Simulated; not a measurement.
**A constructed model of the (111) surface of silicon, 2x2 Si adatom at T4 (bottom of the slab: 4 F on 4 bottom sites)**

The numbers are results of HSE06, at the PBE geometry (plane waves to 420 eV, PAW), not measurements.

Set-up: 37 atoms, 13.5 Å thick at the start with caps and adatoms (thin: gaps and levels are the slab's own); mesh 3x3x1; 0.025 eV smearing; dipole correction on; single point; on the structure that PBE left under its start's symmetry; no spin, no spin-orbit, no U. In PBE it is, or lies within 0.01 eV a 1x1 cell of, the lowest of the 3 structures of its composition computed so far; subsurface sites and larger cells were not tried.

gap of the slab on its k-mesh: 1.04 eV
highest filled level below the top vacuum level: 5.14 eV
cost: roughly 70 core-minutes
